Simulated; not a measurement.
Consider this model of amorphous B₂₄Te₈₀.

```
CELL_PARAMETERS angstrom
     14.29923     0.00000     0.00000
      0.00000    14.29923     0.00000
      0.00000     0.00000    14.29923
ATOMIC_POSITIONS crystal
  B  0.46689 0.59758 0.72496
  B  0.82578 0.04794 0.49319
  B  0.71379 0.32164 0.04797
  B  0.91085 0.21082 0.78647
  B  0.98515 0.37119 0.69172
  B  0.96245 0.77051 0.05576
  B  0.02017 0.75112 0.37393
  B  0.90830 0.32730 0.77944
  B  0.43222 0.93459 0.22973
  B  0.91428 0.80758 0.94984
  B  0.50118 0.70171 0.68482
  B  0.98514 0.51200 0.86709
  B  0.02572 0.78199 0.95040
  B  0.83785 0.13234 0.83220
  B  0.09245 0.73200 0.87161
  B  0.99582 0.40751 0.81337
  B  0.50614 0.72092 0.56618
  B  0.12437 0.53153 0.35457
  B  0.84439 0.90409 0.94480
  B  0.86391 0.83326 0.05312
  B  0.47661 0.17427 0.76777
  B  0.92154 0.08924 0.44543
  B  0.05802 0.29533 0.64166
  B  0.47178 0.15390 0.88364
  Te 0.07344 0.50998 0.99804
  Te 0.90546 0.48002 0.61140
  Te 0.13655 0.85839 0.78907
  Te 0.08922 0.52073 0.51185
  Te 0.62070 0.69748 0.94514
  Te 0.40405 0.20184 0.29328
  Te 0.41406 0.79827 0.31029
  Te 0.13400 0.31331 0.50889
  Te 0.55066 0.47582 0.37800
  Te 0.19058 0.24301 0.02461
  Te 0.72131 0.06864 0.75115
  Te 0.53017 0.04868 0.27849
  Te 0.20110 0.56501 0.71369
  Te 0.70709 0.13655 0.44918
  Te 0.67511 0.86224 0.64271
  Te 0.95374 0.23246 0.38935
  Te 0.38884 0.50864 0.62175
  Te 0.36967 0.67012 0.50220
  Te 0.30082 0.39624 0.95285
  Te 0.61373 0.22544 0.71066
  Te 0.84094 0.74239 0.56142
  Te 0.76960 0.18801 0.97150
  Te 0.85629 0.52310 0.35945
  Te 0.34450 0.80617 0.89664
  Te 0.48480 0.05004 0.51583
  Te 0.96732 0.63592 0.13142
  Te 0.03440 0.73015 0.52874
  Te 0.31242 0.48862 0.16135
  Te 0.14497 0.36673 0.76274
  Te 0.60809 0.58222 0.15199
  Te 0.09367 0.14006 0.25166
  Te 0.27606 0.76651 0.67901
  Te 0.97607 0.28465 0.92042
  Te 0.79718 0.79311 0.84006
  Te 0.88192 0.71108 0.30789
  Te 0.81963 0.42771 0.08591
  Te 0.20185 0.32116 0.21462
  Te 0.01344 0.63699 0.77335
  Te 0.55408 0.85517 0.48567
  Te 0.25768 0.06250 0.38651
  Te 0.03418 0.90152 0.32864
  Te 0.93308 0.01108 0.87307
  Te 0.59521 0.71233 0.30468
  Te 0.39100 0.25539 0.52424
  Te 0.51498 0.36274 0.21341
  Te 0.15366 0.68347 0.32742
  Te 0.77300 0.40400 0.77736
  Te 0.04273 0.00424 0.50066
  Te 0.43136 0.02979 0.70473
  Te 0.44282 0.71408 0.04885
  Te 0.69103 0.26157 0.19446
  Te 0.62749 0.58201 0.70885
  Te 0.45304 0.26437 0.99601
  Te 0.52539 0.81492 0.79191
  Te 0.83650 0.99692 0.34136
  Te 0.27100 0.89181 0.51458
  Te 0.09405 0.86683 0.06913
  Te 0.58993 0.09348 0.97603
  Te 0.22260 0.70828 0.11963
  Te 0.02223 0.15061 0.68675
  Te 0.00296 0.07550 0.06165
  Te 0.90511 0.22197 0.18284
  Te 0.49890 0.90454 0.09297
  Te 0.35834 0.04730 0.92721
  Te 0.60082 0.39761 0.97417
  Te 0.21257 0.64167 0.92690
  Te 0.83478 0.53885 0.91439
  Te 0.78680 0.97042 0.07862
  Te 0.57497 0.33495 0.51006
  Te 0.37946 0.29079 0.72164
  Te 0.20021 0.12499 0.84199
  Te 0.23635 0.04423 0.64866
  Te 0.45217 0.55692 0.87478
  Te 0.27392 0.47762 0.35938
  Te 0.27977 0.96861 0.21711
  Te 0.62745 0.62600 0.51229
  Te 0.85673 0.95055 0.61215
  Te 0.80243 0.31044 0.50720
  Te 0.72771 0.78028 0.11031
  Te 0.02164 0.44482 0.27294
```

Method: PBE, scalar-relativistic without spin-orbit coupling, PAW (unnamed code default set, large-core Te) (plane waves to 420 eV). Neutral PBE cell, which sets geometry, pressure and energy: sampling: a 2×2×2 Γ-centred mesh; Fermi-Dirac width 0.05 eV; no spin polarisation.

A CHGNet melt-quench gave the starting glass, which DFT then relaxed. The hot cell started wider than the set density and was brought back towards it in steps. It is the lowest in DFT energy of 4 quenches. It is a model cell: composition and starting density were chosen by hand, and all elements were melted together. No dispersion term was used. Its density started from a set value of 5.95 and ended at 5.95 g/cm³. The quench (nominally 120 K/ps over its main leg) was far faster than any real one, so the model tends to hold more defects than a real film. Values belong to this one cell and scatter from quench to quench. The volume was held where the preparation left it.

Question: Give the pressure, the energy against reference phases and the spacing of the highest filled and lowest empty levels.

Answer: 
```yaml
Pressure on a 2×2×2 Γ-centred mesh: 2.35 GPa
Largest force and stress component on that mesh (the relaxation ran on the zone centre alone): 0.21 eV/Å and 2.5 GPa
Energy relative to trigonal Te + alpha boron (lowest mix at this level among the phases computed, not always the ambient ones): 257 meV/atom
Gap on a 2×2×2 Γ-centred mesh (PBE): within the smearing (under twice its width)
```

Question: At PBE and the zone centre, how localised are the states just below and above the Fermi level (participation number: the atoms over which a state spreads)?

Answer: The highest filled state is spread over 54.2 atoms' worth, largest on Te34, with weights by element (charge in smoothed Voronoi cells) Te 0.93, B 0.07. The lowest empty state is spread over 56.0 atoms' worth, largest on Te32, with weights by element (charge in smoothed Voronoi cells) Te 0.92, B 0.08.

The levels at the Fermi energy are partly filled. A closed spacing in one fast-quenched cell at PBE doesn't show the material to be a metal.

Cut-offs for bonds: B-B 2.06 Å, B-Te 2.66 Å, Te-Te 3.20 Å.

A PBE run started with 1 μB on atoms that lack a bond or may hold spare charge lost its moments; other starts weren't tried.
